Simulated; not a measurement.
Unnamed-code run on LiBeSb (P1, 6 atoms in the cell): self-consistent single point.

Level of theory: LDA (PW92), PAW files made with PBE (plane waves; the unnamed code).

The change in words: atoms moved at random. Reference geometry:
```yaml
crystal:
  lattice:
    - [4.17243, 0.00000, 0.00000]
    - [-2.08622, 3.61343, 0.00000]
    - [0.00000, 0.00000, 6.78079]
  atoms:
    - { symbol: Li, position: [0.00000, 0.00000, 0.65260] }
    - { symbol: Li, position: [0.00000, 0.00000, 0.15260] }
    - { symbol: Be, position: [0.66667, 0.33333, 0.50723] }
    - { symbol: Be, position: [0.33333, 0.66667, 0.00723] }
    - { symbol: Sb, position: [0.66667, 0.33333, 0.89018] }
    - { symbol: Sb, position: [0.33333, 0.66667, 0.39018] }
```

Reference input (self-consistent single point, DFT, LDA (PW92), plane waves, PAW files made with PBE): basis.ecutwfc = 30.9 Ry; kpoints.mp_grid.grid = 9 9 5; hamiltonian.xc = lda; hamiltonian.pseudopotentials = {kind: paw} (the program's default PAW files); scf.occupations.method = fermi_dirac; scf.occupations.width = 0.0037 Ry. This run's input differs from it in these lines:

Unnamed-code input:
```diff
@@ -7,8 +7,8 @@
   atoms:
-    - { symbol: Li, position: [0.000000, 0.000000, 0.652600] }
-    - { symbol: Li, position: [0.000000, 0.000000, 0.152600] }
-    - { symbol: Be, position: [0.666667, 0.333333, 0.507230] }
-    - { symbol: Be, position: [0.333333, 0.666667, 0.007230] }
-    - { symbol: Sb, position: [0.666667, 0.333333, 0.890180] }
-    - { symbol: Sb, position: [0.333333, 0.666667, 0.390180] }
+    - { symbol: Li, position: [0.001960, -0.001039, 0.640808] }
+    - { symbol: Li, position: [0.019351, 0.013717, 0.149456] }
+    - { symbol: Be, position: [0.647621, 0.332872, 0.516811] }
+    - { symbol: Be, position: [0.338017, 0.680446, 0.014959] }
+    - { symbol: Sb, position: [0.685509, 0.338165, 0.890807] }
+    - { symbol: Sb, position: [0.307543, 0.635839, 0.387178] }
 basis:
```

Output (repeated stretches shortened):

```
SCF iter   1: F=—  HF=-13253.399920 eV  |F-HF|=—  |Δ(HF+E_count)|=         —  Δρ=2.65e-2  dr2=9.51e-1  ethr=3.10e-3  ⟨swp⟩=8.0  Hψ=28076  notcnv=0  defer=5
all-band conjugate gradients solve this SCF's bands
preconditioner: auto → Resta (q_TF=auto, 2.333 Å⁻¹)
SCF iter   2: F=—  HF=-13253.167872 eV  |F-HF|=—  |Δ(HF+E_count)|=   2.32e-1  Δρ=1.45e-2  dr2=2.29e-1  ethr=2.38e-3  ⟨swp⟩=2.0  Hψ=8070  notcnv=0  defer=76
   [... lines left out ...]
SCF iter   4: F=—  HF=-13253.123504 eV  |F-HF|=—  |Δ(HF+E_count)|=   1.56e-3  Δρ=5.72e-4  dr2=5.24e-4  ethr=2.82e-5  ⟨swp⟩=2.2  Hψ=6052  notcnv=0  defer=76
SCF iter   5: F=—  HF=-13253.123486 eV  |F-HF|=—  |Δ(HF+E_count)|=   1.73e-5  Δρ=1.47e-4  dr2=2.23e-5  ethr=1.31e-6  ⟨swp⟩=2.0  Hψ=6813  notcnv=0  defer=76
SCF iter   6: F=—  HF=-13253.123493 eV  |F-HF|=—  |Δ(HF+E_count)|=   7.04e-6  Δρ=1.78e-5  dr2=3.64e-7  ethr=5.58e-8  ⟨swp⟩=2.1  Hψ=6884  notcnv=0  defer=76
SCF iter   7: F=-13253.123494 eV  HF=-13253.123494 eV  |F-HF|=7.35e-9  |Δ(HF+E_count)|=   8.87e-8  Δρ=3.06e-6  dr2=1.42e-8  ethr=2.50e-10  ⟨swp⟩=8.7  Hψ=23784  notcnv=0
SCF 1 converged in 7 iterations: F = -13253.123494 eV  dr2 = 1.42e-8
Free energy (F): -13253.123494 eV
Internal energy: -13253.123492 eV  (E = F + TS)
E sigma→0 (E₀):  -13253.123493 eV
Entropy (-TS):   -0.000002 eV (-0.000 meV/atom)
Fermi energy:    8.475642 eV
--- Forces (eV/Å), atoms counted from 1 ---
  atom   1  Li    -0.11126440    -0.06183111     0.11408848
  atom   2  Li    -0.07649633    -0.09833772    -0.03652616
  atom   3  Be     0.36432560    -0.30318759    -0.26574690
  atom   4  Be     0.31820310    -0.20966544    -0.25128094
  atom   5  Sb    -0.40760430     0.06844113     0.11169484
  atom   6  Sb    -0.08716978     0.60455542     0.32778442
--- Stress (GPa, compression-positive) ---
       -3.554204      -0.008148      -0.039845
       -0.008148      -3.300982      -0.142967
       -0.039845      -0.142966      -3.408036
  P = ⅓ Tr σ = -3.4211 GPa (-34.211 kbar)
  The stress holds the Pulay correction. Without it, at fixed plane waves, as pw.x and ABINIT print it: P = -3.4348 GPa
```

The run converged in 7 iterations. Against the reference run the free energy rises by 16.0 meV/atom, the pressure goes from -3.71 to -3.42 GPa, the largest force goes from 0.009 to 0.693 eV/Å and the gap on the mesh goes from 0.969 to 0.932 eV.

The starting cell comes from a database of computed structures (which also holds hypothetical and non-ambient phases and stackings), without a prior relaxation at this level. For this run, on top of that: atoms moved at random. Spin-orbit coupling is off. With a pressure of about -3 GPa the cell is away from its equilibrium volume at this level. The unnamed code's pressure includes its estimate of the finite-basis (Pulay) stress.
